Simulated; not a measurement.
Element substitutions in CaSi2

Take CaSi2 (space group R-3m, No. 166; a cell from a computed database, its experimental status unchecked) as the base.

```
CELL_PARAMETERS angstrom
      1.92561     1.11175     9.93639
     -1.92561     1.11175     9.93639
      0.00000    -2.22350     9.93639
ATOMIC_POSITIONS crystal
  Ca 0.92042 0.92042 0.92042
  Ca 0.07958 0.07958 0.07958
  Si 0.65331 0.65331 0.65331
  Si 0.34669 0.34669 0.34669
  Si 0.18284 0.18284 0.18284
  Si 0.81716 0.81716 0.81716
```

Each row replaces one element on all its sites; cell and atoms are relaxed.

Calculations: PBEsol (PAW; 420 eV plane waves; no SOC).

| variant | density | shortest interatomic distance |
|---|---|---|
| base | 2.50 g/cm³ | 236.2 pm |
| Ca → Mg | 2.36 g/cm³ | 236.1 pm |
| Ca → Ti | 3.74 g/cm³ | 219.8 pm |
| Ca → Be | 2.71 g/cm³ | 226.4 pm |

Stability against distortions was not tested. As relaxed here, TiSi2 and BeSi2 are hypothetical phases, not in the database extracts checked. For MgSi2 in this form, whether it has been made was not checked. The final runs are not spin-polarised. TiSi2 and BeSi2 changed shape or symmetry markedly on relaxing and may have left the parent's structure type. TiSi2 has a high density of states at the Fermi level and may be magnetic at this level.
